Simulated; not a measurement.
# 1T (CdI2-type) CaI2

These are PBEsol (plane waves, PAW) values and carry that method's errors.

Cell: relaxed at this level.

interlayer binding energy: 1.5 meV/Å²
layer repeat distance: 7.092 Å
gap between the layers: 3.570 Å

Note: the cell comes from a level without a dispersion term, which matters for the spacing of layers, chains or molecules; the cell has widely spaced layers and the level no dispersion term, so their spacing and the moduli can rest on weak binding.

Spin–orbit coupling is not included; with these elements it can move the gap by several tenths of an eV or more.

The computed numbers hold no vibrational or temperature effects.

It cost around 2.7 core-minutes (rough) of CPU time.

The program is an electronic-structure code.
